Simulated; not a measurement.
**Response to strain in RbBr**

The reference is RbBr in the rock salt structure (space group Fm-3m, No. 225; a = 7.018 Å). Axes: x, y, z lie along the cube axes.

Strains are applied to the cell and any free atomic positions relax; under biaxial strain the out-of-plane vector relaxes too.

Calculations: PBE (PAW; 420 eV plane waves; no spin-orbit coupling).

Notes on the quantities. energy relative to the base: free energy F.

| biaxial strain, plane normal [111], relaxed out of plane (%) | energy relative to the base (meV/atom) |
|---|---|
| 0 | 0.0 |
| 0.42 | ? |
| 0.83 | 0.3 |
| 1.25 | 0.7 |
| 1.67 | 1.2 |
| 2.08 | 1.9 |
| 2.5 | 2.8 |

### Question
Fit ΔE = Aε² + Bε³ (ε in %) to the rows shown and predict the withheld row.

### Answer
Least squares on the printed values gives A = 0.416 and B = 0.012 meV/atom (largest residual 0.0 meV/atom); this predicts 0.1 meV/atom, and the run gives 0.1 meV/atom, in agreement.

Stability against distortions was not tested.
